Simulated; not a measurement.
(Ga,Sc)2O3: GaSc₃O₆

A 40-atom cell of (Ga,Sc)2O3 started in the beta-gallia structure, site fractions Ga 0.250, Sc 0.750, short-range order 0.00 in the first shell of the mixed sites (0 is random, a negative value favours unlike neighbours), space group P1 at the end.

These are PBE (plane waves to 420 eV, PAW) values and carry that method's errors. Scalar-relativistic, without spin–orbit coupling; PBE gaps are too small against experiment. Its k-point mesh 3×3×3, Fermi–Dirac width 0.01 eV.

- volume per atom: 12.63 Å³
- O–Sc bonds: 2.092 Å on average, from 1.962 to 2.266 (62)
- Ga–O bonds: 1.919 Å on average, from 1.856 to 2.083 (17)
- PBE gap over the mesh and listed points off it: 3.87 eV

```
CELL_PARAMETERS angstrom
      5.00956    -1.63424     5.99947
      6.48385     4.84935    -0.02808
     -1.48932     6.46821     6.00737
ATOMIC_POSITIONS crystal
  Sc 0.85024 0.83038 0.84169
  Sc 0.10255 0.58412 0.58857
  Sc 0.59596 0.09033 0.07961
  Sc 0.34566 0.34027 0.32958
  Sc 0.89964 0.41187 0.41558
  Sc 0.14418 0.17294 0.15605
  Sc 0.65305 0.65771 0.67558
  Ga 0.39836 0.91709 0.91461
  Sc 0.04057 0.78341 0.16689
  Ga 0.29107 0.53966 0.92041
  Sc 0.77722 0.02627 0.42333
  Sc 0.52831 0.27796 0.67668
  Ga 0.71687 0.46456 0.07557
  Ga 0.96533 0.21799 0.83009
  Sc 0.47346 0.72009 0.32092
  Sc 0.21549 0.97279 0.58298
  O  0.99326 0.02089 0.74703
  O  0.25807 0.76263 0.49069
  O  0.75949 0.26280 0.99014
  O  0.51327 0.50501 0.23618
  O  0.74349 0.23664 0.50825
  O  0.99452 0.99244 0.25757
  O  0.49417 0.48745 0.76476
  O  0.26146 0.74043 0.00021
  O  0.08798 0.56534 0.35043
  O  0.33280 0.32865 0.08831
  O  0.84380 0.80679 0.60647
  O  0.58233 0.05264 0.85255
  O  0.66774 0.67407 0.91043
  O  0.91569 0.42590 0.66049
  O  0.40361 0.94065 0.13874
  O  0.15794 0.18879 0.39402
  O  0.43002 0.89807 0.69383
  O  0.67872 0.64596 0.44090
  O  0.17384 0.14231 0.92510
  O  0.91534 0.40314 0.17955
  O  0.32321 0.35229 0.56135
  O  0.56258 0.09705 0.31431
  O  0.08909 0.60670 0.82007
  O  0.81962 0.85592 0.07048
```
